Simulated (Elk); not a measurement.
# Elk on Ca2CdPt2 (Immm, 5 atoms in the cell)

The first run did not converge. Several remedies were tried. Method: DFT, LDA (PW92), all-electron FP-LAPW, Elk's shipped species files, default APW+lo basis.

The input file:

```
tasks
  0

rmtscf
  0.84

stype
  0

swidth
  0.00367493

maxscl
  100

avec
   -4.2043193739    5.5688906084    8.0676376685
    4.2043193739   -5.5688906084    8.0676376685
    4.2043193739    5.5688906084   -8.0676376685

sppath
  'species/'

atoms
  3
  'Ca.in'
  2
  0.2989900000  0.7989900000  0.5000000000    0.0 0.0 0.0
  0.7010100000  0.2010100000  0.5000000000    0.0 0.0 0.0
  'Cd.in'
  1
  0.0000000000  0.0000000000  0.0000000000    0.0 0.0 0.0
  'Pt.in'
  2
  0.7249100000  0.5000000000  0.2249100000    0.0 0.0 0.0
  0.2750900000  0.5000000000  0.7750900000    0.0 0.0 0.0

ngridk
  5 5 5
```

Output (repeated stretches shortened):

```
│ Self-consistent loop started │
│ Loop number : 1 │
 total energy                :     -43786.3637470
│ Loop number : 2 │
 total energy                :     -43788.4997450
RMS change in Kohn-Sham potential (target) :   0.2065633060     (  0.1000000000E-05)
Absolute change in total energy (target)   :    2.135998021     (  0.1000000000E-03)
│ Loop number : 3 │
 total energy                :     -43795.6985259
RMS change in Kohn-Sham potential (target) :   0.1701063664     (  0.1000000000E-05)
Absolute change in total energy (target)   :    7.732780368     (  0.1000000000E-03)
│ Loop number : 4 │
 total energy                :     -43807.2642347
RMS change in Kohn-Sham potential (target) :   0.1117709291     (  0.1000000000E-05)
   [... lines left out ...]
│ Loop number : 97 │
 total energy                :     -43821.3662111
RMS change in Kohn-Sham potential (target) :   0.1789231518E-02 (  0.1000000000E-05)
Absolute change in total energy (target)   :   0.2390863851E-01 (  0.1000000000E-03)
│ Loop number : 98 │
 total energy                :     -43821.3973179
RMS change in Kohn-Sham potential (target) :   0.1474653821E-02 (  0.1000000000E-05)
Absolute change in total energy (target)   :   0.2512973093E-01 (  0.1000000000E-03)
│ Loop number : 99 │
 total energy                :     -43821.3985546
RMS change in Kohn-Sham potential (target) :   0.1509551056E-02 (  0.1000000000E-05)
Absolute change in total energy (target)   :   0.7519053936E-02 (  0.1000000000E-03)
│ Loop number : 100 │
Reached self-consistent loops maximum

Energies :
 Fermi                       :     0.265338480827
 total energy                :     -43820.1475170

Density of states at Fermi energy :    60.46835980
 (states/Hartree/unit cell)

Estimated indirect band gap :   0.2256020854E-02
 from k-point      6 to k-point     19
Estimated direct band gap   :   0.2057117336E-01
 at k-point     11

Charges :
 core                        :    146.0000000
 valence                     :    98.00000000
 interstitial                :    11.13796976
 muffin-tins (core leakage)
  species :    1 (Ca)
   atom    1                 :    17.60137621     (  0.8617563427E-06)
   atom    2                 :    17.60137621     (  0.8617563427E-06)
  species :    2 (Cd)
   atom    1                 :    45.70599294     (  0.2226319381E-02)
  species :    3 (Pt)
   atom    1                 :    75.97664244     (  0.1600879015E-02)
   atom    2                 :    75.97664244     (  0.1600879015E-02)
 total in muffin-tins        :    232.8620302
 total calculated charge     :    244.0011544
 total charge                :    244.0000000
 error                       :   0.1154352869E-02

│ Self-consistent loop stopped │
```

Task: Which change of the input fixes it?

Result: Several could match; the one computed here: Convergence came with: rmtscf: 0.84 → 0.8. This is no mixing setting: it shrinks the muffin-tin spheres, which also enlarges the basis (from 525 to 591 functions), so total energies at the two values aren't comparable.

| change | ending | iterations | energy (eV/atom) | net moment (μB/atom) |
|---|---|---|---|---|
| mixsdb: default → 8 | not converged | 100 | – | – |
| mixtype: default → 0; beta0: default → 0.05 | not converged | 100 | – | – |
| rmtscf: 0.84 → 0.8 | converged | 18 | -238488.9148 | – |
| mixsdb: default → 20 | not converged | 100 | – | – |

The starting cell comes from a database of computed structures (which also holds hypothetical and non-ambient phases and stackings), without a prior relaxation at this level. Spin-orbit coupling is off.
